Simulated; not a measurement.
Start of a relaxation of (CdS)7/(MgS)7 wurtzite (11-20) superlattice on CdS (MgS held in this type, which need not be the stable form):

```yaml
crystal:
  lattice:
    - [7.26807, 0.00000, 0.00000]
    - [0.00000, 6.82890, 0.00000]
    - [0.00000, 0.00000, 28.26262]
  atoms:
    - { symbol: Cd, position: [0.00000, 0.00000, 0.00000] }
    - { symbol: S, position: [0.00000, 0.37600, 0.00000] }
    - { symbol: Cd, position: [0.66667, 0.50000, 0.00000] }
    - { symbol: S, position: [0.66667, 0.87600, 0.00000] }
    - { symbol: Cd, position: [0.50000, 0.00000, 0.07424] }
    - { symbol: S, position: [0.50000, 0.37600, 0.07424] }
    - { symbol: Cd, position: [0.16667, 0.50000, 0.07424] }
    - { symbol: S, position: [0.16667, 0.87600, 0.07424] }
    - { symbol: Cd, position: [0.00000, 0.00000, 0.14848] }
    - { symbol: S, position: [0.00000, 0.37600, 0.14848] }
    - { symbol: Cd, position: [0.66667, 0.50000, 0.14848] }
    - { symbol: S, position: [0.66667, 0.87600, 0.14848] }
    - { symbol: Cd, position: [0.50000, 0.00000, 0.22272] }
    - { symbol: S, position: [0.50000, 0.37600, 0.22272] }
    - { symbol: Cd, position: [0.16667, 0.50000, 0.22272] }
    - { symbol: S, position: [0.16667, 0.87600, 0.22272] }
    - { symbol: Cd, position: [0.00000, 0.00000, 0.29696] }
    - { symbol: S, position: [0.00000, 0.37600, 0.29696] }
    - { symbol: Cd, position: [0.66667, 0.50000, 0.29696] }
    - { symbol: S, position: [0.66667, 0.87600, 0.29696] }
    - { symbol: Cd, position: [0.50000, 0.00000, 0.37120] }
    - { symbol: S, position: [0.50000, 0.37600, 0.37120] }
    - { symbol: Cd, position: [0.16667, 0.50000, 0.37120] }
    - { symbol: S, position: [0.16667, 0.87600, 0.37120] }
    - { symbol: Cd, position: [0.00000, 0.00000, 0.44544] }
    - { symbol: S, position: [0.00000, 0.37600, 0.44544] }
    - { symbol: Cd, position: [0.66667, 0.50000, 0.44544] }
    - { symbol: S, position: [0.66667, 0.87600, 0.44544] }
    - { symbol: Mg, position: [0.50000, 0.00000, 0.51687] }
    - { symbol: S, position: [0.50000, 0.37600, 0.51687] }
    - { symbol: Mg, position: [0.16667, 0.50000, 0.51687] }
    - { symbol: S, position: [0.16667, 0.87600, 0.51687] }
    - { symbol: Mg, position: [0.00000, 0.00000, 0.58549] }
    - { symbol: S, position: [0.00000, 0.37600, 0.58549] }
    - { symbol: Mg, position: [0.66667, 0.50000, 0.58549] }
    - { symbol: S, position: [0.66667, 0.87600, 0.58549] }
    - { symbol: Mg, position: [0.50000, 0.00000, 0.65411] }
    - { symbol: S, position: [0.50000, 0.37600, 0.65411] }
    - { symbol: Mg, position: [0.16667, 0.50000, 0.65411] }
    - { symbol: S, position: [0.16667, 0.87600, 0.65411] }
    - { symbol: Mg, position: [0.00000, 0.00000, 0.72272] }
    - { symbol: S, position: [0.00000, 0.37600, 0.72272] }
    - { symbol: Mg, position: [0.66667, 0.50000, 0.72272] }
    - { symbol: S, position: [0.66667, 0.87600, 0.72272] }
    - { symbol: Mg, position: [0.50000, 0.00000, 0.79134] }
    - { symbol: S, position: [0.50000, 0.37600, 0.79134] }
    - { symbol: Mg, position: [0.16667, 0.50000, 0.79134] }
    - { symbol: S, position: [0.16667, 0.87600, 0.79134] }
    - { symbol: Mg, position: [0.00000, 0.00000, 0.85996] }
    - { symbol: S, position: [0.00000, 0.37600, 0.85996] }
    - { symbol: Mg, position: [0.66667, 0.50000, 0.85996] }
    - { symbol: S, position: [0.66667, 0.87600, 0.85996] }
    - { symbol: Mg, position: [0.50000, 0.00000, 0.92857] }
    - { symbol: S, position: [0.50000, 0.37600, 0.92857] }
    - { symbol: Mg, position: [0.16667, 0.50000, 0.92857] }
    - { symbol: S, position: [0.16667, 0.87600, 0.92857] }
```

The numbers are results of PBE (plane waves to 420 eV, PAW), not measurements. No spin–orbit coupling. Its k-point mesh 4×4×1, Fermi–Dirac width 0.01 eV.

Held fixed: cell quantities a, b, angles; free forces relaxed under 0.02 eV/Å.

Problem. What does it relax into, and how much energy is released?

Solution. The energy falls by 0.310 eV, and the end has space group Pmc2_1, which the start had and the run cannot lower.

```yaml
crystal:
  lattice:
    - [7.26807, 0.00000, 0.00000]
    - [0.00000, 6.82890, 0.00000]
    - [0.00000, 0.00000, 28.34552]
  atoms:
    - { symbol: Cd, position: [0.00139, 0.00203, 0.00036] }
    - { symbol: S, position: [0.00137, 0.38094, 0.99986] }
    - { symbol: Cd, position: [0.66528, 0.50203, 0.00036] }
    - { symbol: S, position: [0.66530, 0.88094, 0.99986] }
    - { symbol: Cd, position: [0.50077, 0.00253, 0.07447] }
    - { symbol: S, position: [0.50011, 0.37974, 0.07472] }
    - { symbol: Cd, position: [0.16590, 0.50253, 0.07447] }
    - { symbol: S, position: [0.16655, 0.87974, 0.07472] }
    - { symbol: Cd, position: [0.99999, 0.00318, 0.14870] }
    - { symbol: S, position: [0.00008, 0.37981, 0.14865] }
    - { symbol: Cd, position: [0.66667, 0.50318, 0.14870] }
    - { symbol: S, position: [0.66658, 0.87981, 0.14865] }
    - { symbol: Cd, position: [0.49988, 0.00318, 0.22272] }
    - { symbol: S, position: [0.50008, 0.37974, 0.22272] }
    - { symbol: Cd, position: [0.16678, 0.50318, 0.22272] }
    - { symbol: S, position: [0.16658, 0.87974, 0.22272] }
    - { symbol: Cd, position: [0.99999, 0.00318, 0.29674] }
    - { symbol: S, position: [0.00008, 0.37981, 0.29680] }
    - { symbol: Cd, position: [0.66667, 0.50318, 0.29674] }
    - { symbol: S, position: [0.66658, 0.87981, 0.29680] }
    - { symbol: Cd, position: [0.50077, 0.00253, 0.37097] }
    - { symbol: S, position: [0.50011, 0.37974, 0.37073] }
    - { symbol: Cd, position: [0.16590, 0.50253, 0.37097] }
    - { symbol: S, position: [0.16655, 0.87974, 0.37073] }
    - { symbol: Cd, position: [0.00139, 0.00203, 0.44509] }
    - { symbol: S, position: [0.00137, 0.38094, 0.44559] }
    - { symbol: Cd, position: [0.66528, 0.50203, 0.44509] }
    - { symbol: S, position: [0.66530, 0.88094, 0.44559] }
    - { symbol: Mg, position: [0.49879, 0.00033, 0.51606] }
    - { symbol: S, position: [0.48879, 0.36831, 0.51709] }
    - { symbol: Mg, position: [0.16788, 0.50033, 0.51606] }
    - { symbol: S, position: [0.17788, 0.86831, 0.51709] }
    - { symbol: Mg, position: [0.99896, 0.99933, 0.58491] }
    - { symbol: S, position: [0.99188, 0.37036, 0.58460] }
    - { symbol: Mg, position: [0.66770, 0.49933, 0.58491] }
    - { symbol: S, position: [0.67478, 0.87036, 0.58460] }
    - { symbol: Mg, position: [0.49945, 0.99869, 0.65367] }
    - { symbol: S, position: [0.49239, 0.37056, 0.65378] }
    - { symbol: Mg, position: [0.16721, 0.49869, 0.65367] }
    - { symbol: S, position: [0.17427, 0.87056, 0.65378] }
    - { symbol: Mg, position: [0.99941, 0.99878, 0.72272] }
    - { symbol: S, position: [0.99245, 0.37067, 0.72272] }
    - { symbol: Mg, position: [0.66726, 0.49878, 0.72272] }
    - { symbol: S, position: [0.67421, 0.87067, 0.72272] }
    - { symbol: Mg, position: [0.49945, 0.99869, 0.79178] }
    - { symbol: S, position: [0.49239, 0.37056, 0.79167] }
    - { symbol: Mg, position: [0.16721, 0.49869, 0.79178] }
    - { symbol: S, position: [0.17427, 0.87056, 0.79167] }
    - { symbol: Mg, position: [0.99896, 0.99933, 0.86054] }
    - { symbol: S, position: [0.99188, 0.37036, 0.86084] }
    - { symbol: Mg, position: [0.66770, 0.49933, 0.86054] }
    - { symbol: S, position: [0.67478, 0.87036, 0.86084] }
    - { symbol: Mg, position: [0.49879, 0.00033, 0.92939] }
    - { symbol: S, position: [0.48879, 0.36831, 0.92835] }
    - { symbol: Mg, position: [0.16788, 0.50033, 0.92939] }
    - { symbol: S, position: [0.17788, 0.86831, 0.92835] }
```
